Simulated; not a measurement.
The reference is SnTe in the rock salt structure (space group Fm-3m, No. 225).

```yaml
crystal:
  lattice:
    - [0.00000, 3.14456, 3.14456]
    - [3.14456, 0.00000, 3.14456]
    - [3.14456, 3.14456, 0.00000]
  atoms:
    - { symbol: Sn, position: [0.00000, 0.00000, 0.00000] }
    - { symbol: Te, position: [0.50000, 0.50000, 0.50000] }
```

Cartesian axes are those of the cell as printed.

Method: PBEsol, PAW, cutoff 420 eV, no spin-orbit coupling.

Strains are applied to the cell and any free atomic positions relax; under biaxial strain the out-of-plane vector relaxes too.

One change was made to it. Results:

| quantity | base | after |
|---|---|---|
| pressure (mean of the normal stresses, compression positive) | -0.01 GPa | 0.47 GPa |
| shortest interatomic distance | 3.145 Å | 3.129 Å |

### Question
What was done to the base?
A. biaxial strain +3.00 %, plane normal [001], relaxed out of plane
B. biaxial strain −3.00 %, plane normal [001], relaxed out of plane
C. biaxial strain −0.50 %, plane normal [001], relaxed out of plane
D. biaxial strain −2.50 %, plane normal [001], relaxed out of plane

### Answer
C, biaxial strain −0.50 %, plane normal [001], relaxed out of plane. For comparison, the pressure in the other runs: biaxial strain +3.00 %, plane normal [001], relaxed out of plane gives -2.3 GPa; biaxial strain −3.00 %, plane normal [001], relaxed out of plane gives 3.3 GPa; biaxial strain −2.50 %, plane normal [001], relaxed out of plane gives 2.7 GPa.

Whether these cells are dynamically stable was not tested. All final runs are without spin polarisation.
